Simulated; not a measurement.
# What biaxial strain −2.08 %, plane normal [111], relaxed out of plane does to NaF

Base system: NaF in the rock salt structure (space group Fm-3m, No. 225; a = 4.701 Å). Axes: x, y, z lie along the cube axes.

Now apply this change: compressive biaxial strain of 2.08 % in the plane normal to [111], as in epitaxy on a mismatched substrate; the out-of-plane cell vector and the atoms relax.

All numbers come from PBE, PAW, 420 eV (without spin-orbit coupling). Γ-centred 12×12×12 mesh, Fermi–Dirac width 0.05 eV.

```json
[
 {"quantity": "volume per atom", "base": "12.99 Å³", "changed": "12.62 Å³", "shift": "-0.363 Å³"},
 {"quantity": "space group", "base": "Fm-3m (No. 225)", "changed": "R-3m (No. 166)", "shift": "–"},
 {"quantity": "shortest interatomic distance", "base": "2.351 Å", "changed": "2.329 Å", "shift": "-0.022 Å"},
 {"quantity": "energy relative to the base (free energy F)", "base": "0 meV/atom", "changed": "+3.3 meV/atom", "shift": "+3.3 meV/atom"},
 {"quantity": "pressure (mean of the normal stresses, compression positive)", "base": "0.00 GPa", "changed": "1.34 GPa", "shift": "+1.34 GPa"},
 {"quantity": "band gap", "base": "6.09 eV", "changed": "6.20 eV", "shift": "+0.11 eV"},
 {"quantity": "gap character", "base": "direct at Γ", "changed": "direct at Γ", "shift": "–"},
 {"quantity": "electron mass", "base": "0.56 mₑ (at Γ)", "changed": "0.56 mₑ (at Γ)", "shift": "–"},
 {"quantity": "valence-band top at Γ (three highest levels, from the VBM)", "base": "0.00, 0.00, 0.00 eV", "changed": "0.00, 0.00, -0.10 eV", "shift": "–"},
 {"quantity": "out-of-plane strain", "base": "–", "changed": "+1.38 %", "shift": "–"},
 {"quantity": "ratio −ε⊥/ε∥", "base": "–", "changed": "0.66", "shift": "–"},
 {"quantity": "mean in-plane stress (compression positive)", "base": "–", "changed": "+2.0 GPa", "shift": "–"}
]
```

Final structure (turned so that z lies along the plane normal):

```yaml
crystal:
  lattice:
    - [3.25509, 0.00000, 0.00000]
    - [1.62755, 2.81899, 0.00000]
    - [1.62755, -0.93966, 2.75156]
  atoms:
    - { symbol: Na, position: [0.00000, 0.00000, 0.00000] }
    - { symbol: F, position: [0.00000, 0.50000, 0.50000] }
```

Effective masses come from finite differences of ±0.01 Å⁻¹. Stability against distortions was not tested. k-point labels follow each cell's own Brillouin zone.
